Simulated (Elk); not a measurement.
Input and output of a self-consistent single point for ZnS (R3m, 2 atoms in the cell) (Elk).

Level of theory: PBE, all-electron FP-LAPW, Elk's shipped species files, APW+lo basis with extra local orbitals in Elk.

```yaml
crystal:
  lattice:
    - [0.00000, 2.71853, 2.71853]
    - [2.71853, 0.00000, 2.71853]
    - [2.71853, 2.71853, 0.00000]
  atoms:
    - { symbol: Zn, position: [0.00531, 0.00531, 0.00531] }
    - { symbol: S, position: [0.25000, 0.25000, 0.25000] }
```

Reference input (self-consistent single point, DFT, PBE, all-electron FP-LAPW, Elk's shipped species files, APW+lo basis with extra local orbitals): xctype = 20; rgkmax = 7.5; swidth = 0.000734986 Ha; ngridk = 4 4 4; gmaxvr = 16 1/bohr; nxlo = 2; lorbcnd = true; rmtscf = 0.89; lmaxi = 3; maxscl = 100. This run's input differs from it in these lines:

```diff
@@ -27,2 +27,8 @@
 
+epspot
+  3.7e-16
+
+epsengy
+  3.7e-14
+
 maxscl
```

Output (repeated stretches shortened):

```
│ Self-consistent loop started │
│ Loop number : 1 │
 total energy                :     -2196.16857711
│ Loop number : 2 │
 total energy                :     -2196.27140810
RMS change in Kohn-Sham potential (target) :   0.3367451653     (  0.3700000000E-15)
Absolute change in total energy (target)   :   0.1028309908     (  0.3700000000E-13)
│ Loop number : 3 │
 total energy                :     -2196.07293591
RMS change in Kohn-Sham potential (target) :   0.3286070543     (  0.3700000000E-15)
Absolute change in total energy (target)   :   0.1727644471     (  0.3700000000E-13)
│ Loop number : 4 │
   [... lines left out ...]
Absolute change in total energy (target)   :   0.5144556781E-08 (  0.3700000000E-13)
│ Loop number : 98 │
 total energy                :     -2195.48081388
RMS change in Kohn-Sham potential (target) :   0.9758296366E-09 (  0.3700000000E-15)
Absolute change in total energy (target)   :   0.8272763807E-08 (  0.3700000000E-13)
│ Loop number : 99 │
 total energy                :     -2195.48081387
RMS change in Kohn-Sham potential (target) :   0.1077405234E-08 (  0.3700000000E-15)
Absolute change in total energy (target)   :   0.6752543413E-08 (  0.3700000000E-13)
│ Loop number : 100 │
Reached self-consistent loops maximum

Energies :
 Fermi                       :     0.150438275836
 total energy                :     -2195.48081388

Density of states at Fermi energy :   0.1360562175E-06
 (states/Hartree/unit cell)

Estimated indirect band gap :   0.7047273819E-01
 from k-point      1 to k-point      1
Estimated direct band gap   :   0.7047273819E-01
 at k-point      1

Charges :
 core                        :    22.00000000
 valence                     :    24.00000000
 interstitial                :    3.824433701
 muffin-tins (core leakage)
  species :    1 (Zn)
   atom    1                 :    28.40401985     (  0.3945607857E-03)
  species :    2 (S)
   atom    1                 :    13.77154645     (  0.3469922241E-03)
 total in muffin-tins        :    42.17556630
 total calculated charge     :    45.98933709
 total charge                :    46.00000000
 error                       :   0.1066290766E-01

│ Self-consistent loop stopped │
```

The run ended unconverged after 100 iterations. 

The starting cell has typed, rounded lattice constants, without a prior relaxation at this level. Its lattice was rescaled by up to half a per cent. One atom was moved a little off its site on purpose. Values depend on the basis (sphere radii, cutoffs, local orbitals), which need not be converged.

Cost on one core of a shared machine: roughly 2 min.
